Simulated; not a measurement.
Pair distribution function (Cl-Na) of NaCl (rock salt), cell Na32Cl32, begun in the crystal structure [in the run: it stayed crystalline; mean temperature 1015 K (target 990 K); density 1.75 g/cm³, volume +23 % from the start crystal's; Γ point only, which a denser mesh shifts by 0.0 GPa in pressure and 0.00 eV/Å in forces], from MD at 1015 K. These are PBE (plane waves, PAW) values and carry that method's errors. Volume per atom 27.67 Å³, mean pressure 0.1 GPa.

```
r (Å)  g(r)
-----  ----
1.78   0.00
1.82   0.00
1.86   0.00
1.90   0.00
1.94   0.00
1.98   0.00
2.02   0.00
2.06   0.00
2.10   0.00
2.14   0.01
2.18   0.01
2.22   0.06
2.26   0.13
2.30   0.19
2.34   0.33
2.38   0.64
2.42   0.93
2.46   1.41
2.50   1.71
2.54   2.38
2.58   2.51
2.62   2.94
2.66   3.16
2.70   3.58
2.74   3.53
2.78   3.58
2.82   3.59
2.86   3.39
2.90   3.16
2.94   3.06
2.98   2.78
3.02   2.85
3.06   2.49
3.10   2.31
3.14   2.18
3.18   1.81
3.22   1.72
3.26   1.51
3.30   1.48
3.34   1.35
3.38   1.24
3.42   1.16
3.46   1.07
3.50   1.01
3.54   0.84
3.58   0.76
3.62   0.73
3.66   0.65
3.70   0.60
3.74   0.53
3.78   0.45
3.82   0.46
3.86   0.39
3.90   0.34
3.94   0.33
3.98   0.31
4.02   0.30
4.06   0.29
4.10   0.27
4.14   0.25
4.18   0.27
4.22   0.29
4.26   0.28
4.30   0.28
4.34   0.33
4.38   0.31
4.42   0.35
4.46   0.35
4.50   0.39
4.54   0.45
4.58   0.43
4.62   0.47
4.66   0.52
4.70   0.60
4.74   0.67
4.78   0.68
4.82   0.78
4.86   0.81
4.90   0.85
4.94   0.95
4.98   0.94
5.02   1.02
5.06   1.02
5.10   1.02
5.14   1.08
5.18   1.09
5.22   1.15
5.26   1.05
5.30   1.09
5.34   1.06
```

Question: From these data, give where the first shell ends and the number of neighbours in it.

Answer: first minimum near 4.2 Å (g down to about 0.25); 6.0 Na round each Cl and 6.0 Cl round each Na in the shell, from n = 4πρ∫r²g(r)dr, with ρ the number density of the neighbouring species alone (half that of all atoms).
